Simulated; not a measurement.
This input is the reference run, HgSe in the zinc blende structure (space group F-43m, No. 216), computed with PBE, scalar-relativistic without spin-orbit coupling:

Input:
```yaml
crystal:
  lattice:
    - [0, 3.1299926064, 3.1299926064]
    - [3.1299926064, 0, 3.1299926064]
    - [3.1299926064, 3.1299926064, 0]
  atoms:
    - { symbol: Hg, position: [0, 0, 0] }
    - { symbol: Se, position: [0.75, 0.75, 0.75] }
basis: { ecutwfc: 420, ecutrho_ratio: 4, xc_grid: 2, fft_grid_basis: typed }
kpoints: { mp_grid: { grid: [13, 13, 13] } }
hamiltonian:
  xc: pbe
  dispersion: none
  pseudopotentials: { kind: paw }
scf: { occupations: { method: fermi_dirac, width: 0.05 }, convergence: { dr2_threshold: 0.0000000002 } }
output: { forces: true, stress: true }
checkpoint: { write: state.ck, write_every: 1000 }
```

### Question
Write the input for this change: uniaxial strain ε_zz = −2.00 %, all other strain components held at zero; the atoms relax in the strained cell.

### Answer
Input:
```yaml
crystal:
  lattice:
    - [0, 3.1299926064, 3.0673927543]
    - [3.1299926064, 0, 3.0673927543]
    - [3.1299926064, 3.1299926064, 0]
  atoms:
    - { symbol: Hg, position: [0, 0, 0] }
    - { symbol: Se, position: [0.75, 0.75, 0.75] }
basis: { ecutwfc: 420, ecutrho_ratio: 4, xc_grid: 2, fft_grid_basis: typed }
kpoints: { mp_grid: { grid: [13, 13, 13] } }
hamiltonian:
  xc: pbe
  dispersion: none
  pseudopotentials: { kind: paw }
scf: { occupations: { method: fermi_dirac, width: 0.05 }, convergence: { dr2_threshold: 0.0000000002 } }
relax: { f_tol: 0.005, max_steps: 50 }
output: { forces: true, stress: true }
checkpoint: { write: state.ck, write_every: 1000 }
```
This is the input that was run.

Whether these cells are dynamically stable was not tested. All final runs are without spin polarisation. Gaps under 0.05 eV, about the width of the smearing, are given as zero.
